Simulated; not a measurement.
Formation energy of the bound charge states of N vacancy + 1 H in wurtzite AlN (start: the N site; 1 H on the vacancy's neighbours; 96-site cell, 2×2×2 shifted sampling) against the Fermi level, Al-rich (Δμ(N) = -2.74 eV, Δμ(H) = -0.003 eV, bounded by AlH3 (R-3c); only phases computed here count, gases as isolated molecules at 0 K). Level of theory: PBE, PAW (plane waves to 420 eV).

Set-up: 96-site cell; 2×2×2 shifted k-points; host gap 4.03 eV; charged states image-corrected; not converged in cell size; flagged in the runs: a host whose relaxation on this sampling wasn't shown to rest, a strain field that reaches the edge of the cell.

```csv
E_F − E_VBM (eV),q = +2,q = +1,q = 0,q = −1
0.00,-1.69,0.79,3.01,6.67
0.50,-0.68,1.29,3.01,6.16
1.01,0.32,1.80,3.01,5.66
1.51,1.33,2.30,3.01,5.15
2.02,2.34,2.80,3.01,4.65
2.52,3.35,3.31,3.01,4.14
3.03,4.36,3.81,3.01,3.64
3.53,5.37,4.32,3.01,3.14
4.03,6.37,4.82,3.01,2.63
```

Crossings of the lowest lines: (+2/0) at 2.35 eV; (0/−1) at 3.65 eV.
